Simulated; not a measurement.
How the smallest direct gap on the k points sampled of SiS₂ (Ibam, No. 72) moves with the method

No measured gap is used here.

```
level (code)              value (eV)  cell (Å³/atom)
---------------------  -------------  --------------
LDA                    2.58           22.82
BLYP                   2.99           24.87
PBE                    3.43           33.10
PBEsol                 2.93           26.15
rVV10                  2.78           24.35
r²SCAN                 3.61           26.55
r²SCAN+rVV10           3.43           24.32
PBE0                   5.42           31.55
G0W0@PBEsol            4.99           24.57
```

Computed values are for a static lattice. PBE and PBE0: the cell is over a tenth larger than the published one, because these functionals lack the dispersion forces that hold the SiS₂ chains together; their gaps are those of chains too far apart. Values are at the level's own relaxed cell; BLYP at a fixed cell, not relaxed at this level and not confirmed as the measured one; G0W0@PBEsol at the measured cell. Cutoffs and k meshes differ between the levels. The program's density-functional and Hartree–Fock values are scalar-relativistic unless marked +SOC, with PAW data made under PBE.

The program is a code for electronic structure.
